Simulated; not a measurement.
A thermal frame of free sheet of monolayer 1T SnSe2, cell Sn16Se32, with vacuum along z. These are PBE, large-core Se (plane waves, PAW) values and carry that method's errors.

| Item | Result |
|---|---|
| plane-wave cutoff | 420 eV |
| k-points | Γ only |
| spin | not polarised; no spin-orbit coupling |

A check of the k-sampling: on the last frame of the same run a denser mesh moved the PBE, large-core Se forces by 0.030 eV/Å rms and the free energy by -34 meV/atom.

```xyz
48
Lattice="15.4740 0.0000 0.0000 -7.7370 13.4009 0.0000 0.0000 0.0000 16.1901" Properties=species:S:1:pos:R:3:forces:R:3 pbc="T T T"
Se   -0.1919    2.2447    9.7054  -0.055   0.649   0.106
Se    1.7561    1.3400    6.5990   0.703   0.022  -0.356
Sn    0.0280    0.1505    8.1131  -1.198  -0.276  -0.541
Se   -1.9461    5.7012    9.6352  -0.443   0.003  -0.039
Se   -0.1043    4.5200    6.4283   0.098   0.324   0.296
Sn   -2.1087    3.4989    8.0429   0.571  -0.493  -0.474
Se   -4.0815    9.0031    9.4501   0.477  -0.102   0.497
Se   -2.0213    7.9189    6.3869  -0.109  -0.003  -0.001
Sn   -3.9417    6.6727    8.0675  -0.300   0.440  -0.239
Se   -5.8961   12.3189    9.5557   0.528  -0.144   0.398
Se   -3.9078   11.3475    6.4170   0.328   0.244  -0.206
Sn   -5.7936   10.1567    7.8084  -0.851   0.011  -0.323
Se    3.6683    2.3548    9.8688  -0.019   0.428  -0.125
Se    5.6136    1.4298    6.6430   0.263  -0.531   0.163
Sn    3.8360    0.2312    8.2218  -0.137   0.110  -0.343
Se    1.6167    5.8535    9.8295   0.275  -0.385  -0.789
Se    3.8260    4.4906    6.5673  -0.361   0.531   0.567
Sn    1.7399    3.5442    8.1848   0.183  -0.130   0.379
Se   -0.1926    9.1183    9.6238   0.155  -0.130  -0.168
Se    1.9427    7.9753    6.5458  -0.229  -0.089  -0.072
Sn   -0.1118    6.8359    7.9239   0.303   0.155   0.238
Se   -1.9298   12.3538    9.6551  -0.319  -0.207   0.047
Se    0.1539   11.2701    6.4459  -1.034   0.279  -0.247
Sn   -2.0122   10.1519    7.9545   0.017  -0.023   0.027
Se    7.5798    2.3410    9.7355   0.253   0.183  -0.306
Se    9.4805    1.1877    6.3712  -0.165  -0.112   0.016
Sn    7.6804    0.0376    8.1141  -0.073   0.796  -0.074
Se    5.4286    5.9427    9.8887   1.024  -0.405   0.030
Se    7.4223    4.4922    6.4292  -0.221   0.677   0.163
Sn    5.6421    3.7271    8.3939  -0.112  -1.181  -0.031
Se    3.8306    9.1832    9.6936  -0.196  -0.033  -0.347
Se    5.6066    8.0939    6.4819   0.364  -0.728   0.137
Sn    3.7197    6.8127    8.1998  -0.585   0.759  -0.409
Se    2.0174   12.5255    9.8005  -0.558   0.044  -0.744
Se    3.6650   11.3457    6.4272   0.331  -0.114  -0.130
Sn    1.8369   10.3108    8.1378   0.705  -0.757   0.898
Se   11.3896    2.4069    9.3690  -0.281   0.192   1.086
Se   13.4425    1.3354    6.3479  -0.028  -0.221   0.439
Sn   11.5316    0.1637    7.9369   0.155   0.112  -0.299
Se    9.3801    5.5658    9.5409   0.224   0.199   0.075
Se   11.5119    4.6054    6.3886  -0.093   0.085  -0.099
Sn    9.3784    3.4262    7.8229   0.343  -0.078   0.469
Se    7.7451    9.3134    9.4887  -0.114  -0.600  -0.023
Se    9.6045    7.7751    6.3467   0.028   0.244   0.011
Sn    7.6763    6.9021    7.9639  -0.431   0.416  -0.155
Se    5.6089   12.5145    9.6177   0.540  -0.150  -0.267
Se    7.6089   11.4010    6.2692   0.234   0.084   0.484
Sn    5.7405   10.3339    7.9414  -0.188  -0.096   0.284
```

At which temperature was this frame sampled?
A. 300 K
B. 180 K
C. 60 K
D. 100 K

A, 300 K. The rms force component is 0.40 eV/Å.
